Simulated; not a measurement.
For fluorite PbF2 (high-temperature phase), PBEsol+SOC (plane waves, PAW) gives:

| Quantity | Value |
|---|---|
| lattice parameter a | 5.896 Å |
| bulk modulus B0 | 76.5 GPa |
| band gap at the measured cell | 3.94 eV |

**Question.** What does r²SCAN (PAW) give for the same quantities?

**Answer.** 
- lattice constant a: 5.921 Å (increases by 0.4 %)
- bulk modulus: 77.2 GPa (rises by 0.9 %)
- band gap at the measured cell: 4.93 eV (increases by 0.99 eV)

For comparison: lattice constant a 5.94 Å (measured, temperature not stated, no zero-point or thermal correction; as tabulated in Cadelano and Cappellini (2011), arXiv:1107.5962); bulk modulus 64 GPa (measured, temperature not stated, no zero-point or thermal correction; as tabulated in Cadelano and Cappellini (2011), arXiv:1107.5962).

Changes are worked out from the printed values.

Unless a cell is named, each level is at its own relaxed cell (PBEsol+SOC 17.08, r²SCAN 17.30 Å³/atom).

Levels without +SOC leave out spin–orbit coupling, which shifts energies and cells of such heavy elements.

Levels without +SOC have no spin–orbit coupling; where heavier elements are present it shifts gaps, mostly down, and can invert bands. Density-functional gaps are differences of (generalised) Kohn–Sham levels.

The program's density-functional and Hartree–Fock values are scalar-relativistic unless marked +SOC, with PAW data made under PBE.
